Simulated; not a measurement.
System: interstitial Li in wurtzite AlN (charge state +1). Level of theory: PBE, PAW (plane waves to 420 eV).

72-site cell at the relaxed PBE lattice, the Γ point alone, smearing 0.01 eV, spin-restricted, no finite-size correction. No zero-point or tunnelling terms. The charge state is imposed; whether it is stable for some Fermi level was not computed. Sites that were not tried may lie lower.

Barriers: single points on a 2×2×2 k-point mesh shifted by half a step along c at the bands' geometries.

The step: one Li atom jumps by itself. Atoms about the jump, Cartesian Å from the middle of the jump, before and after:

```
atom     x0     y0     z0     x1     y1     z1
----  -----  -----  -----  -----  -----  -----
Li1    0.00   0.00   1.25   0.00   0.00  -1.25
N2     0.00  -1.79  -0.46   0.00  -1.77  -0.50
N3    -1.55   0.89  -0.46  -1.53   0.89  -0.50
N4     1.55   0.89  -0.46   1.53   0.89  -0.50
Al5   -1.64  -0.95   0.02  -1.62  -0.94   0.18
Al6    1.64  -0.95   0.02   1.62  -0.94   0.18
Al7    0.00   1.90   0.02   0.00   1.87   0.18
N8    -1.53  -0.89   2.00  -1.57  -0.91   2.07
N9     0.00   1.77   2.00   0.00   1.81   2.07
N10    1.53  -0.89   2.00   1.57  -0.91   2.07
Al11   0.00  -1.81  -2.40   0.00  -1.90  -2.48
Al12   1.57   0.91  -2.40   1.64   0.95  -2.48
Al13  -1.57   0.91  -2.40  -1.64   0.95  -2.48
Al14   0.00  -1.87   2.68   0.00  -1.81   2.64
Al15  -1.62   0.94   2.68  -1.57   0.91   2.64
Al16   1.62   0.94   2.68   1.57   0.91   2.64
N17   -1.57  -0.90  -2.97  -1.55  -0.89  -2.97
N18    0.00   1.81  -2.97   0.00   1.79  -2.97
N19    1.57  -0.91  -2.97   1.55  -0.89  -2.97
Al20   0.00  -3.62   0.11   0.00  -3.61   0.11
Al21  -3.13   1.81   0.11  -3.13   1.80   0.11
Al22   3.13   1.81   0.11   3.13   1.80   0.11
N23    3.17  -1.83  -0.51   3.14  -1.81  -0.47
N24   -3.17  -1.83  -0.51  -3.14  -1.81  -0.47
N25    0.00   3.66  -0.51   0.00   3.63  -0.47
```

Where do these atoms stand at the saddle point, and how high is it?


```json
[
 {"atom": "Li1", "x": "0.00", "y": "0.00", "z": "-0.01"},
 {"atom": "N2", "x": "0.00", "y": "-1.77", "z": "-0.44"},
 {"atom": "N3", "x": "-1.54", "y": "0.89", "z": "-0.44"},
 {"atom": "N4", "x": "1.54", "y": "0.89", "z": "-0.44"},
 {"atom": "Al5", "x": "-1.75", "y": "-1.01", "z": "0.14"},
 {"atom": "Al6", "x": "1.74", "y": "-1.00", "z": "0.14"},
 {"atom": "Al7", "x": "0.00", "y": "2.02", "z": "0.14"},
 {"atom": "N8", "x": "-1.58", "y": "-0.91", "z": "2.02"},
 {"atom": "N9", "x": "0.00", "y": "1.82", "z": "2.02"},
 {"atom": "N10", "x": "1.57", "y": "-0.91", "z": "2.02"},
 {"atom": "Al11", "x": "0.00", "y": "-1.81", "z": "-2.40"},
 {"atom": "Al12", "x": "1.56", "y": "0.91", "z": "-2.40"},
 {"atom": "Al13", "x": "-1.57", "y": "0.91", "z": "-2.40"},
 {"atom": "Al14", "x": "0.00", "y": "-1.82", "z": "2.62"},
 {"atom": "Al15", "x": "-1.58", "y": "0.91", "z": "2.62"},
 {"atom": "Al16", "x": "1.57", "y": "0.91", "z": "2.62"},
 {"atom": "N17", "x": "-1.57", "y": "-0.90", "z": "-2.98"},
 {"atom": "N18", "x": "0.00", "y": "1.81", "z": "-2.98"},
 {"atom": "N19", "x": "1.56", "y": "-0.90", "z": "-2.98"},
 {"atom": "Al20", "x": "0.00", "y": "-3.62", "z": "0.12"},
 {"atom": "Al21", "x": "-3.14", "y": "1.81", "z": "0.12"},
 {"atom": "Al22", "x": "3.13", "y": "1.81", "z": "0.12"},
 {"atom": "N23", "x": "3.19", "y": "-1.84", "z": "-0.52"},
 {"atom": "N24", "x": "-3.20", "y": "-1.84", "z": "-0.52"},
 {"atom": "N25", "x": "0.00", "y": "3.69", "z": "-0.52"}
]
```
It lies 1.42 eV above the start and 1.42 eV above the end. The saddle point's order was not checked, and it lies on a symmetry element of the cell, where a band can be held.
